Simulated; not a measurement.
## Quick settings and what they miss: TiSi2 (P1, 6 atoms in the cell)

Self-consistent single point.

```yaml
crystal:
  lattice:
    - [1.76510, -6.75928, 0.00000]
    - [1.76510, 6.75928, 0.00000]
    - [0.00000, 0.00000, 3.56517]
  atoms:
    - { symbol: Ti, position: [0.90074, 0.10864, 0.75246] }
    - { symbol: Ti, position: [0.10124, 0.89592, 0.25495] }
    - { symbol: Si, position: [0.56056, 0.44024, 0.74710] }
    - { symbol: Si, position: [0.44123, 0.55698, 0.24426] }
    - { symbol: Si, position: [0.24786, 0.74644, 0.74854] }
    - { symbol: Si, position: [0.74836, 0.25178, 0.25269] }
```

Level of theory: LDA (PW92), PAW files made with PBE (plane waves).

Base settings: basis.ecutwfc = 420 eV; kpoints.mp_grid.grid = 8 8 8; hamiltonian.xc = lda; hamiltonian.pseudopotentials = {kind: paw} (the program's default PAW files); scf.occupations.method = cold; scf.occupations.width = 0.136 eV.

Tight run (finer mesh or higher cutoff; not a proven limit): basis.ecutwfc: 420 eV → 590 eV; kpoints.mp_grid.grid: 8 8 8 → 11 11 11; scf.convergence.dr2_threshold: default (1e-07 eV) → 1e-09 eV. It gave Fermi level (on the code's own zero) 12.65 eV; pressure -5.42 GPa; largest force (vector length) 0.332 eV/Å.

Quick runs, as changes from the base:
- A: the base itself
- B: basis.ecutwfc: 420 eV → 295 eV; kpoints.mp_grid.grid: 8 8 8 → 4 4 4; hamiltonian.xc: lda → pbesol; scf.occupations.width: 0.136 eV → 0.272 eV; scf.convergence.dr2_threshold: default (1e-07 eV) → 0.001 eV [PBEsol]
- C: basis.ecutwfc: 420 eV → 210 eV
- D: basis.ecutwfc: 420 eV → 250 eV; kpoints.mp_grid.grid: 8 8 8 → 1 1 1; kpoints.mp_grid.shift: default → 0.5 0.5 0.5; scf.convergence.dr2_threshold: default (1e-07 eV) → 0.0001 eV
- E: basis.ecutwfc: 420 eV → 210 eV; kpoints.mp_grid.grid: 8 8 8 → 4 4 4; scf.occupations.method: cold → fermi_dirac; scf.occupations.width: 0.136 eV → 0.5 eV
- F: basis.ecutwfc: 420 eV → 295 eV; scf.occupations.method: cold → fermi_dirac; scf.occupations.width: 0.136 eV → 0.5 eV

Energies are extrapolated to zero smearing width, which holds to low order in the width alone.

Dashes: energy of B, another energy zero; time of B, C, D, E, under 30 s.

† marks runs with another functional, U, potentials or spin treatment: their distance from the tight run is not a convergence error alone.

The count of work is k-points × plane waves × bands × iterations; it is no time. Core times come from one kind of shared machine and are given to one figure; runs under 30 s give none.

Pressures in the table are the program's without its Pulay estimate, at a fixed set of plane waves; the tight run's value above holds the estimate.

The starting cell comes from a database of computed structures (which also holds hypothetical and non-ambient phases and stackings), without a prior relaxation at this level. Its atoms were displaced at random from the sites of space group no. 63. Spin polarisation is off. In the base run, with a pressure of about -5 GPa the cell is away from its equilibrium volume at this level.

```tsv
run	energy less tight (meV/atom)	pressure less tight (GPa)	largest miss in a force vector (eV/Å)	count of work / tight	core time / tight (rough)
A	0.4	0.01	0.015	0.19	0.2
B†	–	0.48	0.087	0.010	–
C	859.1	-46.45	0.144	0.076	–
D	623.8	-16.91	2.025	0.00038	–
E	893.7	-43.68	0.174	0.011	–
F	59.2	-0.13	0.046	0.12	0.2
```

Among the runs at the tight run's level, the energy misses run from 0.4 to 893.7 meV/atom.

Keys are those of the program.
